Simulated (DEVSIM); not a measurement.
System: Al/ZrO2/p-In0.53Ga0.47As capacitor, at 300 K.

```tsv
layer (left to right)	material	thickness (nm)	Na (cm⁻³)
1	ZrO2	3.00	-
2	In0.53Ga0.47As	1500	1.5e17
```

Metal gate on the left, work function 4.1 eV. Fixed charge at the semiconductor interface 6.3e10 cm⁻² (in units of +e); no interface traps.

This is a model device: material constants are rounded textbook-type values typed into the input, and sizes, dopings and lifetimes were drawn at random. Values at 300 K.

```csv
parameter,ZrO2,In0.53Ga0.47As
gap (eV),5.7,0.74
affinity (eV),2.6,4.51
permittivity,25,13.9
Nc (cm⁻³),-,2.1e17
Nv (cm⁻³),-,7.7e18
```

DEVSIM, 1D Poisson equation in equilibrium, Boltzmann statistics, complete ionisation; no quantum confinement or tunnelling. Metal contacts follow the ideal Schottky-Mott rule: no Fermi-level pinning, no interface dipoles.

The substrate doping was swept, all else fixed.

```csv
substrate doping (cm^-3),flat-band voltage (V),minimum of the low-frequency capacitance (μF/cm²)
7.5e15,-0.97,0.0469
1.5e16,-0.99,0.0627
3e16,-1.01,0.0845
7.5e16,-1.03,0.127
1.5e17,-1.05,0.171
3e17,-1.07,0.232
```

From the first row to the last the flat-band voltage goes from -0.97 to -1.07. From the first row to the last the minimum of the low-frequency capacitance goes from 0.0469 to 0.232.
